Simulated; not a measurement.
Band offsets of AlP less Si at a (110) junction, both in the zinc blende type on the lattice of Si, plain interfaces, from a 4/14 superlattice relaxed at PBE. Every level ran on that geometry; hybrids on coarser meshes.

Levels used, each named beside its values: PBE (plane waves to 420 eV, PAW); HSE06 (plane waves to 420 eV, PAW). Geometries and values that name no level are of the first. Scalar-relativistic, without spin–orbit coupling; PBE gaps are too small against experiment. Its k-point mesh 6×5×1, Fermi–Dirac width 0.01 eV. HSE06 ran on meshes of its own (5×4×5, 4×3×1); its edges and gaps are taken over the mesh and over extra points off it, mostly where PBE has its edges.

```csv
level,valence offset (eV),conduction offset (eV),alignment
PBE,-0.88,+0.07,–
"HSE06 edges, PBE line-up",…,…,–
HSE06,…,…,–
```

Q: What belongs in the gaps?

A: 
- HSE06 edges, PBE line-up, valence offset (eV): -1.02
- HSE06 edges, PBE line-up, conduction offset (eV): +0.06
- HSE06, valence offset (eV): -1.01
- HSE06, conduction offset (eV): +0.07

Against the last row, PBE's valence offset differs by +0.13 eV and its conduction offset by 0.00 eV (PBE less that row).
